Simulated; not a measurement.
## Effect of Al on a Co site, symmetric start on CoSn

Consider a 12-atom supercell of CoSn (space group P6/mmm, No. 191; a = 5.2940 Å, c = 4.2354 Å; non-magnetic) at its relaxed geometry.

Now apply this change: a neutral Al on a Co site, symmetric start, atoms relaxed at fixed cell.

Method: plane-wave PAW DFT at the PBE level (unnamed code 420 eV), without spin-orbit coupling. Γ-centred 7×7×7 mesh, Fermi–Dirac width 0.05 eV.

```yaml
pressure: 5.4 GPa (base 0.0 GPa)
energy_gained_by_relaxation: 0.84 eV
largest_displacement_of_a_host_atom_from_its_site_in_the_perfect_cell: 0.30 Å
mean_distance_from_the_defect_site_to_the_four_Sn_atoms_nearest_in_the_perfect_cell: 2.74 Å (base 2.61 Å)
```

Final structure:

```xyz
12
Lattice="5.2940 0.0000 -4.2354 -2.6470 4.5847 0.0000 5.2940 0.0000 4.2354" Properties=species:S:1:pos:R:3 pbc="T T T"
Al     2.6470     0.0000     0.0000
Co     7.9410     0.0000     0.0000
Co     1.3235     2.2924     0.0000
Co     6.6175     2.2924     0.0000
Co    -1.3228     2.5923     0.0000
Co     3.9698     1.9924     0.0000
Sn    -0.1471     0.1132     0.0000
Sn     5.4411    -0.1132     0.0000
Sn     5.2800     2.9739    -2.0130
Sn     5.2800     2.9739     2.0130
Sn     2.6610     1.6109     2.2224
Sn     2.6610     1.6109    -2.2224
```

The magnetic state is the one reached from the starting moments; the real material's order can differ, and small cells can't hold many antiferromagnetic ones. In so small a cell the defect repeats every few ångströms: this is an ordered compound, not a dilute defect. The defect started on the symmetric site and kept its symmetry, so it may sit on a saddle. Starting moments died away, wholly or in part, for Al on a Co site and the base; another magnetic solution may exist. Spin-polarised in the final run: Al on a Co site; the other runs are not. The defect cell was run with spin polarisation and ends non-magnetic.
